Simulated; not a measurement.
Base system: Li₂S in the anti-fluorite structure (space group Fm-3m, No. 225).

```
Li2S
1.0
    0.00000     2.85283     2.85283
    2.85283     0.00000     2.85283
    2.85283     2.85283     0.00000
Li S
2 1
Direct
  0.25000   0.25000   0.25000
  0.75000   0.75000   0.75000
  0.00000   0.00000   0.00000
```

Cartesian axes are those of the cell as printed.

The values are results of PBE (PAW, without spin-orbit coupling), not measurements.

For the base:

Valence-band top at Γ: 0.00, 0.00, 0.00 eV
Smallest direct gap: 4.25 eV

Perturbation: compressive biaxial strain of 2.50 % in the plane normal to [111], as in epitaxy on a mismatched substrate; the out-of-plane cell vector and the atoms relax.

### Question
What does the calculation give for the valence-band top at Γ, smallest direct gap and ratio −ε⊥/ε∥ after the change?

### Answer
The valence-band top at Γ (three highest levels, from the VBM) changes from 0.00, 0.00, 0.00 eV to 0.00, 0.00, -0.15 eV; the smallest direct gap goes up by 0.10 eV, from 4.25 eV to 4.35 eV; the ratio −ε⊥/ε∥ amounts to 0.45.

Semilocal Kohn–Sham gaps tend to fall short of experiment. Whether these cells are dynamically stable was not tested.
